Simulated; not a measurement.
Starting geometry of a relaxation of a model of amorphous In₉Ga₉Zn₉O₃₉B₂, as a machine-learned potential (CHGNet) left it. It is a model cell: composition and starting density were chosen by hand, and all elements were melted together.

```xyz
68
Lattice="9.4976 0.0000 0.0000 0.0000 9.4976 0.0000 0.0000 0.0000 9.4976" Properties=species:S:1:pos:R:3 pbc="T T T"
In     0.8247     2.9947     1.6878
In     6.2293     1.5718     5.8355
In     5.5506     7.1027     9.2686
In     2.3081     6.5636     9.0830
In     8.7925     7.9805     0.9913
In     2.5772     1.3096     4.2855
In     3.7109     4.5501     1.7647
In     8.0615     5.7547     7.1428
In     5.2056     9.0977     2.9984
Ga     2.5222     7.3360     3.2930
Ga     2.7546     2.2885     7.6773
Ga     7.7615     8.7215     7.2413
Ga     8.8105     3.2866     4.6583
Ga     2.0680     0.2294     1.0456
Ga     5.1908     4.3507     7.7216
Ga     9.4617     5.8926     3.8552
Ga     5.2416     6.1751     4.8619
Ga     4.8794     1.0460     9.2911
Zn     2.6002     4.3448     5.1975
Zn     7.3461     4.3939     0.9219
Zn     7.4579     1.5318     1.9578
Zn     4.0853     8.7363     6.7949
Zn     9.2428     9.2619     3.5947
Zn     7.9095     2.4083     8.3034
Zn     0.3272     1.2617     6.4726
Zn     1.2428     7.6391     6.1009
Zn     5.5119     3.1274     3.4837
O      7.6839     9.1110     2.4787
O      2.9851     9.1835     2.6402
O      8.7981     7.5591     6.2433
O      2.8958     6.4508     1.6974
O      4.3415     5.4030     9.1236
O      0.5224     5.4042     8.1124
O      4.7879     1.4023     4.2654
O      7.0342     4.3979     8.4098
O      7.3281     2.3138     3.8717
O      1.1764     2.7888     5.1070
O      8.3717     2.7406     0.7144
O      2.6960     2.9093     2.6579
O      0.9994     2.9723     7.9881
O      9.3032     4.2409     2.9932
O      7.5519     7.4832     8.7110
O      4.1771     7.6889     4.4060
O      4.3366     4.6845     4.1678
O      5.6035     1.0053     1.4549
O      6.7805     6.4734     3.8210
O      5.6293     7.2920     1.8788
O      3.0113     0.9275     6.4690
O      5.6720     3.9515     1.7723
O      0.9605     9.4618     5.0329
O      1.2029     8.3178     0.1628
O      2.7601     7.3222     7.1925
O      1.7653     6.1051     4.6205
O      8.6516     5.0288     5.2979
O      3.0158     1.5012     9.4352
O      0.4246     7.4341     2.8963
O      5.7993     5.8499     6.6148
O      8.7362     0.5471     8.0134
O      0.6233     0.9200     2.0046
O      3.5620     3.7996     6.9326
O      5.6095     2.1839     7.9545
O      4.5440     8.7958     8.7709
O      8.1006     2.4393     6.2936
O      1.7599     4.3757     0.2791
O      6.1408     9.0764     6.3882
O      7.7214     6.1884     1.6296
B      6.7039     6.6303     2.4835
B      1.0437     4.2182     8.5738
```

Method: PBE, scalar-relativistic without spin-orbit coupling (plane waves to 420 eV, PAW). Sampling: the zone centre alone; Fermi-Dirac width 0.02 eV; no spin polarisation. The cell may change its shape at fixed volume.

Bonds are counted up to In-In 3.12 Å, In-Ga 2.90 Å, In-Zn 2.90 Å, In-O 2.50 Å, In-B 2.49 Å, Ga-Ga 2.68 Å, Ga-Zn 2.68 Å, Ga-O 2.40 Å, Ga-B 2.27 Å, Zn-Zn 2.68 Å, Zn-O 2.60 Å, Zn-B 2.27 Å, O-O 1.58 Å, O-B 1.80 Å, B-B 1.97 Å. Two cations that share two anions don't count as bonded, nor two that share one unless they lie closer than In-In 3.04 Å, In-Ga 2.82 Å, In-Zn 2.82 Å, In-B 2.42 Å, Ga-Ga 2.61 Å, Ga-Zn 2.61 Å, Ga-B 2.20 Å, Zn-Zn 2.61 Å, Zn-B 2.20 Å, B-B 1.80 Å.

What does the relaxation do?

The energy falls by 16 meV/atom in 29 steps, and the largest force component goes from 0.35 to 0.012 eV/Å. The run converged. Stress components of up to 1.9 GPa stay. Mean coordination at one set of cut-offs (metal atoms count anions alone where O, N, F or Cl are present): In 5.33 to 5.00, Ga 4.33 to 4.33, Zn 4.22 to 4.56, O 3.36 to 3.36, B 3.00 to 3.00.

Which 6 atoms move most, and how (Å, apart from the cell's own change and a common shift)?


| atom | dx | dy | dz |
|---|---|---|---|
| Zn27 | 0.44 | -0.64 | -0.48 |
| O36 | 0.62 | -0.33 | -0.44 |
| Zn21 | 0.35 | -0.29 | -0.42 |
| In2 | -0.50 | 0.00 | 0.32 |
| In7 | -0.01 | 0.05 | 0.50 |
| Ga15 | -0.12 | 0.42 | -0.04 |
